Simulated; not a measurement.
Structure of amorphous Ge32Te64 (periodic cell): The frame is taken from the quench, at a set temperature of 300 K (mean kinetic temperature of the stretch 302 K), run with the CHGNet potential and a short-range wall. The volume is set by the preparation, not predicted. It is a model cell: composition and starting density were chosen by hand, and all elements were melted together. Levels lie close to the Fermi energy in this frame, and no moments were tried. The stretch lasted under a few ps.

```
CELL_PARAMETERS angstrom
     14.83558     0.00000     0.00000
      0.00000    14.83558     0.00000
      0.00000     0.00000    14.83558
ATOMIC_POSITIONS crystal
  Ge 0.07986 0.75419 0.74341
  Ge 0.41575 0.62964 0.74455
  Ge 0.71643 0.22996 0.71682
  Ge 0.52945 0.41613 0.45045
  Ge 0.47304 0.04849 0.35397
  Ge 0.36488 0.10870 0.60350
  Ge 0.64122 0.07710 0.04824
  Ge 0.82512 0.94599 0.86555
  Ge 0.69716 0.28731 0.16433
  Ge 0.20024 0.05892 0.08069
  Ge 0.67418 0.54264 0.05330
  Ge 0.05213 0.87402 0.00041
  Ge 0.68556 0.72630 0.77100
  Ge 0.42739 0.85369 0.53876
  Ge 0.24741 0.45343 0.18634
  Ge 0.00681 0.01942 0.37903
  Ge 0.39677 0.20904 0.24100
  Ge 0.86682 0.72318 0.51234
  Ge 0.03314 0.08609 0.66953
  Ge 0.53995 0.81512 0.34564
  Ge 0.75910 0.09471 0.35037
  Ge 0.28658 0.61387 0.97607
  Ge 0.19487 0.47836 0.42421
  Ge 0.98184 0.16495 0.92898
  Ge 0.37004 0.32540 0.81123
  Ge 0.52114 0.67777 0.96747
  Ge 0.75409 0.80782 0.10245
  Ge 0.79611 0.49750 0.32081
  Ge 0.17985 0.81717 0.47806
  Ge 0.92407 0.32718 0.55385
  Ge 0.63898 0.32902 0.89457
  Ge 0.09018 0.35895 0.81242
  Te 0.61317 0.93813 0.43904
  Te 0.37781 0.01245 0.76404
  Te 0.05881 0.95541 0.80195
  Te 0.59817 0.19663 0.29095
  Te 0.12497 0.35121 0.28554
  Te 0.89824 0.74310 0.22642
  Te 0.59506 0.83644 0.02191
  Te 0.54945 0.31611 0.73471
  Te 0.52341 0.12764 0.52145
  Te 0.05240 0.17040 0.09335
  Te 0.12463 0.78224 0.30928
  Te 0.81997 0.77599 0.92363
  Te 0.94276 0.36622 0.91117
  Te 0.35407 0.35839 0.42120
  Te 0.61421 0.50247 0.31091
  Te 0.09801 0.36119 0.62350
  Te 0.84353 0.38097 0.17130
  Te 0.76907 0.20397 0.51885
  Te 0.40062 0.89287 0.26504
  Te 0.41441 0.39511 0.25176
  Te 0.85402 0.59079 0.11515
  Te 0.11251 0.96635 0.23383
  Te 0.50929 0.91339 0.69784
  Te 0.44134 0.70028 0.45677
  Te 0.60802 0.72785 0.21089
  Te 0.01328 0.47888 0.38133
  Te 0.93392 0.67050 0.71365
  Te 0.27676 0.23364 0.08618
  Te 0.47054 0.11462 0.92842
  Te 0.78120 0.68479 0.36186
  Te 0.73712 0.38133 0.45192
  Te 0.29080 0.77071 0.66395
  Te 0.27642 0.11816 0.33173
  Te 0.75224 0.21391 0.99936
  Te 0.99536 0.58853 0.54525
  Te 0.70039 0.67090 0.60851
  Te 0.14537 0.62799 0.83178
  Te 0.90598 0.97877 0.03257
  Te 0.00989 0.87960 0.55086
  Te 0.37350 0.78052 0.90965
  Te 0.76201 0.00717 0.17497
  Te 0.24172 0.88536 0.02580
  Te 0.86475 0.96467 0.46312
  Te 0.26678 0.25596 0.64102
  Te 0.26803 0.99106 0.49488
  Te 0.46262 0.03828 0.14129
  Te 0.48298 0.54910 0.57907
  Te 0.75950 0.47393 0.89540
  Te 0.63452 0.07217 0.85250
  Te 0.15637 0.46866 0.03149
  Te 0.14939 0.19625 0.81686
  Te 0.07337 0.71483 0.02935
  Te 0.25071 0.62965 0.25049
  Te 0.29962 0.49246 0.75020
  Te 0.52130 0.54108 0.85407
  Te 0.33726 0.37766 0.98441
  Te 0.57990 0.38954 0.06479
  Te 0.81749 0.40289 0.68575
  Te 0.39793 0.63106 0.11519
  Te 0.20872 0.64446 0.54590
  Te 0.91029 0.15310 0.29257
  Te 0.02222 0.17266 0.49951
  Te 0.88790 0.14512 0.76892
  Te 0.79217 0.87246 0.70800
```

All values below come from PBE, scalar-relativistic without spin-orbit coupling, PAW (unnamed code default set, large-core Te) (plane waves to 420 eV). Sampling: the zone centre alone; Fermi-Dirac width 0.05 eV; no spin polarisation. One k-point is coarse where levels lie close to the Fermi energy, as here: forces can move by some tenths of an eV/Å on a denser mesh.

### Question
What static pressure (without the ions' kinetic part) does the frame have on this sampling and cutoff?

### Answer
0.95 GPa

### Question
Which atoms bear the largest forces, and how large is the r.m.s. force component?

### Answer
Ge1 (2.13 eV/Å along [0.23, 0.91, -0.33]), Ge12 (1.99 eV/Å along [0.29, 0.87, -0.40]), Te84 (1.91 eV/Å along [0.00, -0.97, 0.26]), Te75 (1.47 eV/Å along [-0.89, -0.42, -0.18]), Te83 (1.38 eV/Å along [-0.18, -0.94, 0.28]), Te93 (1.37 eV/Å along [0.72, 0.63, -0.30]), Te69 (1.35 eV/Å along [0.05, -0.82, 0.57]), Ge18 (1.34 eV/Å along [0.36, 0.23, 0.90]). The r.m.s. component is 0.49 eV/Å.
